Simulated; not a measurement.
Defect migration in TiB2 (P6/mmm): B vacancy, neutral cell. The step: one B atom jumps into the vacancy from a nearby B site; the atom moves 1.83 Å along (0.70, 0.35, 0.00) of the unit cell; the moving atom starts with neighbours 2 B at 1.72 Å and ends with 2 B at 1.72 Å. DFT values are from the program (plane-wave PAW, 420 eV unless said) in a cell of 81 host sites, spin-restricted, static, with no finite-size correction. Forms of the defect that were not tried may lie lower. For the PBE band: the saddle point's order was not checked, and it lies on a symmetry element of the cell, where a band can be held.

```tsv
Level	Forward barrier (eV)	Cost of the band or of the saddle's single point
CHGNet universal potential (has no charge state), its own band	1.34	-
PBE, a 2×2×2 k-point mesh shifted by half a step along c, band relaxed	1.51	roughly 70 core-minutes
PBE, a 3×3×3 k-point mesh shifted by half a step along c, same geometries	1.52	about 8 core-minutes (a rough figure)
r2SCAN at 500 eV, a 2×2×2 k-point mesh shifted by half a step along c, same geometries	[?]	roughly 7 core-minutes
```

Problem. Fill in the missing entries.

Solution. 
- r2SCAN at 500 eV, a 2×2×2 k-point mesh shifted by half a step along c, same geometries, Forward barrier (eV): 1.61

The program is a quantum-chemistry and plane-wave code.
